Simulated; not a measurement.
**hcp Ru (0 0 1) on silicon (0 0 1), 2 Se added to 5 surface sites at each interface (film strained to the substrate, faces as cut)**

A periodic stack without vacuum, hcp Ru (0 0 1) on silicon (0 0 1), 2 Se added to 5 surface sites at each interface (film strained to the substrate, faces as cut): substrate slab Si60, film Ru72Se4, surface cells [[0, -1], [5, 1]] and [[2, 2], [0, 6]], film strained by -3.3 and +0.5 %, faces Si/Si and Ru/Ru as cut (like faces can put a slab off its formula).

The start was prepared with a machine-learned potential, and the result is one local minimum, with the in-plane cell held and forces under 0.04 eV/Å; the film can end far from its bulk form.

Method: PBE (plane waves to 420 eV, PAW). Scalar-relativistic, without spin–orbit coupling; the runs are not spin-polarised; PBE gaps are too small against experiment. Its k-point mesh 6×2×1, Fermi–Dirac width 0.05 eV.

* **interface area**: 74.8 Å²
* **period**: 30.08 Å
* **height gaps between the outermost Si and the added Se at the two interfaces (the Ru planes lie farther off)**: 0.14 and 0.08 Å
* **Ru–Si contacts across the interfaces within 1.22 times the sum of covalent radii**: 28, mean 2.60 Å
* **Se–Si contacts across the interfaces within 1.22 times the sum of covalent radii**: 10, mean 2.62 Å
* **hole barrier (PBE)**: 0.16 eV
* **electron barrier (PBE)**: 0.45 eV

```xyz
136
Lattice="5.4677 0.0004 0.1874 8.2070 13.6747 0.1147 2.9797 1.4509 30.1880" Properties=species:S:1:pos:R:3 pbc="T T T"
Si    14.3992    13.7279     1.6417
Si     3.5388     2.7227     1.4363
Si     6.1847     5.4994     1.5038
Si     8.9056     8.2583     1.7444
Si    11.6239    10.9852     1.7018
Si     2.4532     1.1145     0.0032
Si     5.1403     3.8041     0.0005
Si     7.0425     7.4362     0.3167
Si    10.7780     9.0794     0.4154
Si    12.6150    12.7040     0.3159
Si    11.6090    13.7514     4.3297
Si     6.1601     2.8350     4.2968
Si     8.8270     5.5004     4.4193
Si     6.1342     8.2825     4.2275
Si     8.8589    11.0711     4.4103
Si     4.8526     1.4433     2.9146
Si     7.5739     4.1624     2.9081
Si    10.2282     6.8317     3.1087
Si     7.5635     9.7498     2.9839
Si    10.2021    12.3718     2.9814
Si    14.2622    13.8221     7.2023
Si     3.3047     2.8344     6.9798
Si     6.0027     5.5795     7.0214
Si     8.7740     8.3042     7.0774
Si    11.4995    11.0636     7.1518
Si     2.0080     1.4738     5.5371
Si     4.7145     4.1708     5.6291
Si     7.4271     6.9282     5.6887
Si    10.1986     9.6617     5.7534
Si    12.8945    12.4468     5.8431
Si    11.4671    13.8150     9.8601
Si     5.9328     2.8899     9.8242
Si     8.6128     5.6119     9.8631
Si     5.9555     8.3579     9.6895
Si     8.6773    11.0932     9.7648
Si     4.6442     1.5047     8.4083
Si     7.3268     4.2308     8.4461
Si    10.0677     6.9496     8.5338
Si     7.3673     9.7101     8.3624
Si    10.1014    12.4562     8.4576
Si    14.2131    13.7715    12.6717
Si     3.0649     2.9037    12.5055
Si     5.6546     5.7771    12.4205
Si     8.6116     8.4378    12.5501
Si    11.3456    11.0387    12.5868
Si     1.8362     1.5261    11.0236
Si     4.4499     4.2483    11.1018
Si     7.2348     7.0428    11.1769
Si    10.0045     9.7339    11.1594
Si    12.7711    12.4499    11.3144
Si    11.9856    13.2343    15.3667
Si     5.7346     3.1530    15.2671
Si     7.9623     6.3536    15.3273
Si     5.9469     8.3423    15.3261
Si     8.4351    11.1731    15.3604
Si     4.5917     1.4587    13.8623
Si     7.0107     4.5429    13.8250
Si     9.8577     7.1552    14.0963
Si     7.1975     9.7701    13.8739
Si    10.0477    12.3735    14.0156
Ru     5.7638     0.6656    17.5388
Ru     7.1750     2.9730    17.2816
Ru     8.5698     5.3124    17.5465
Ru     9.9228     7.5289    17.4743
Ru    11.2784     9.8201    17.4889
Ru    12.6456    12.0889    17.4234
Ru     3.1175     0.6834    17.3916
Ru     4.5041     2.9518    17.4544
Ru     5.8309     5.2661    17.4210
Ru     7.1827     7.5316    17.2658
Ru     8.5644     9.8091    17.4242
Ru     9.9367    12.0536    17.4229
Ru    13.9592    12.8319    19.6988
Ru     7.0919     1.4607    19.6510
Ru     8.4773     3.7270    19.6778
Ru     9.8815     6.0193    19.6405
Ru    11.2048     8.3067    19.6370
Ru    12.5847    10.5639    19.6552
Ru    11.2034    12.8517    19.6157
Ru     4.3713     1.4533    19.5638
Ru     5.7880     3.7423    19.5325
Ru     7.0968     6.0209    19.5582
Ru     8.4853     8.2820    19.5609
Ru     9.8572    10.5796    19.5389
Ru    13.8852    14.4054    21.8558
Ru     7.0403     3.0176    21.7503
Ru     8.4104     5.2979    21.7525
Ru     9.7828     7.5826    21.7646
Ru    11.1396     9.8562    21.7814
Ru    12.5078    12.1263    21.7807
Ru    11.1340    14.4042    21.7597
Ru     4.3139     3.0198    21.6923
Ru     5.6796     5.2951    21.7039
Ru     7.0385     7.5832    21.6474
Ru     8.4157     9.8497    21.6942
Ru     9.7788    12.1266    21.7486
Ru    13.7962    12.8955    24.0454
Ru     6.9539     1.5004    23.9879
Ru     8.3308     3.7792    23.9892
Ru     9.6984     6.0662    23.9342
Ru    11.0683     8.3453    24.0193
Ru    12.4371    10.6132    24.0099
Ru    11.0773    12.8936    23.9716
Ru     4.2319     1.4959    23.8390
Ru     5.6019     3.7788    23.8758
Ru     6.9794     6.0621    23.8786
Ru     8.3437     8.3462    23.8984
Ru     9.7091    10.6061    23.9082
Ru    13.7149    14.4611    26.2153
Ru     6.8846     3.0663    26.0865
Ru     8.2765     5.3344    26.1046
Ru     9.6263     7.6235    26.1136
Ru    11.0136     9.9003    26.1625
Ru    12.3734    12.1651    26.1503
Ru    10.9833    14.4645    26.0858
Ru     4.1559     3.0436    26.0023
Ru     5.5109     5.3563    25.9575
Ru     6.9223     7.6128    25.9783
Ru     8.2524     9.9057    26.0651
Ru     9.6171    12.1629    26.0612
Ru    13.6768    12.9704    28.2917
Ru     6.7649     1.5812    28.3647
Ru     8.2057     3.8093    28.2493
Ru     9.5499     6.0926    28.2353
Ru    10.8869     8.3815    28.3067
Ru    12.2910    10.6868    28.4308
Ru    10.8466    12.9728    28.1830
Ru     4.0504     1.5826    28.1506
Ru     5.4259     3.8409    28.1050
Ru     6.8013     6.0291    28.1214
Ru     8.2061     8.3839    28.1776
Ru     9.5490    10.6611    28.2082
Se    15.3424    14.7448    15.7099
Se     8.8780     3.8869    15.6638
Se    12.1448    12.5043    30.1593
Se     6.7790     7.5246    29.9885
```
